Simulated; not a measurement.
**Enthalpy of formation of WSi2 (model structure, started from the AlB2 type, P6/mmm, No. 191, 3 atoms in the cell) at several levels of theory**

No measured value is used here.

```
level (code)         value (eV/atom)
-------------------  ---------------
PBE                   0.333
PBEsol                0.236
PBE-D3(BJ)       (withheld)
```

Question: Some entries are withheld; supply them.

Answer: 
- PBE-D3(BJ), value (eV/atom): 0.214

Density-functional levels without +SOC have no spin–orbit coupling, which shifts binding energies of heavy elements. Each level is taken at its own relaxed cell. The program's density-functional and Hartree–Fock values are scalar-relativistic unless marked +SOC, with PAW data made under PBE.

A model structure was made by putting elements into a prototype or built by hand; it is no filed structure, need not be a known phase, and can be a saddle point held by its symmetry.
